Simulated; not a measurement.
## Response to strain in BN

The reference is BN in the zinc blende structure (space group F-43m, No. 216; a = 3.625 Å). Axes: x, y, z lie along the cube axes.

Strains are applied to the cell and any free atomic positions relax; under biaxial strain the out-of-plane vector relaxes too.

All numbers come from PBE, PAW, 420 eV (scalar-relativistic without spin-orbit coupling).

| biaxial strain, plane normal [111], relaxed out of plane (%) | out-of-plane strain (%) |
|---|---|
| -2.08 | 0.34 |
| -1.67 | 0.27 |
| -1.25 | ? |
| -0.83 | 0.13 |
| -0.42 | 0.07 |
| 0 | 0.00 |

Problem. Fit ε⊥ = −νε + γε² (strains in %) to the rows shown and predict the withheld row.

Solution. Least squares on the printed values gives ν = 0.16 (the biaxial Poisson response) and γ = 0.003 (largest residual 0.00 %); this predicts 0.20 %, and the run gives 0.20 %, in agreement.

Stability against distortions was not tested.
